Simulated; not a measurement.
Consider a 16-atom cell of Ag(In,Ga)Se2 started in the chalcopyrite structure, site fractions In 0.750, Ga 0.250, short-range order -0.33 in the first shell of the mixed sites (0 is random, a negative value favours unlike neighbours), space group P-4 at the end, an ordered arrangement that its symmetry holds. Its start:

```yaml
crystal:
  lattice:
    - [6.16106, 0.00000, 0.00000]
    - [0.00000, 6.16106, 0.00000]
    - [0.00000, 0.00000, 11.87364]
  atoms:
    - { symbol: Ag, position: [0.00000, 0.00000, 0.00473] }
    - { symbol: Ag, position: [0.50000, 0.50000, 0.49527] }
    - { symbol: Ag, position: [0.00000, 0.50000, 0.25000] }
    - { symbol: Ag, position: [0.50000, 0.00000, 0.75000] }
    - { symbol: In, position: [0.00000, 0.00000, 0.49461] }
    - { symbol: In, position: [0.50000, 0.50000, 0.00539] }
    - { symbol: Ga, position: [0.50000, 0.00000, 0.25000] }
    - { symbol: In, position: [0.00000, 0.50000, 0.75000] }
    - { symbol: Se, position: [0.24674, 0.25020, 0.62232] }
    - { symbol: Se, position: [0.73416, 0.76505, 0.13512] }
    - { symbol: Se, position: [0.75020, 0.25326, 0.87768] }
    - { symbol: Se, position: [0.26505, 0.76584, 0.36488] }
    - { symbol: Se, position: [0.26584, 0.23495, 0.13512] }
    - { symbol: Se, position: [0.75326, 0.74980, 0.62232] }
    - { symbol: Se, position: [0.73495, 0.23416, 0.36488] }
    - { symbol: Se, position: [0.24980, 0.74674, 0.87768] }
```

The mixing enthalpy is taken against the end members in the chalcopyrite type, relaxed in the same cell and mesh.

Calculation: PBE (plane waves to 420 eV, PAW). Scalar-relativistic, without spin–orbit coupling; PBE gaps are too small against experiment. In AgInSe2 PBE even inverts the bands at Γ: the s-like conduction state is filled and lies below the top Se p–Ag d state, so its gap below is not an ordinary one. Its k-point mesh 4×4×2, Fermi–Dirac width 0.01 eV.

| end member | weight | volume per atom (Å³) | PBE gap (eV) |
|---|---|---|---|
| AgInSe2 | 0.750 | 28.96 | 0.10 |
| AgGaSe2 | 0.250 | 25.75 | 0.22 |

**Question.** Predict the alloy's volume, bond lengths, mixing enthalpy and gap.

**Answer.** 
* **volume per atom**: 28.14 Å³
* **Ag–Se bonds**: 2.673 Å on average, from 2.664 to 2.684 (16)
* **In–Se bonds**: 2.644 Å on average, from 2.639 to 2.647 (12)
* **Ga–Se bonds**: 2.469 Å on average, from 2.469 to 2.469 (4)
* **mixing enthalpy per site of the mixed sublattice**: 7 meV
* **departure of the mean lattice parameter from Vegard's line**: under 0.15 %, inside the noise of the relaxations
* **PBE gap over the mesh and listed points off it**: closed or nearly so, with the bands at Γ inverted as in AgInSe2 (a failure of PBE, not a property of the real alloy)
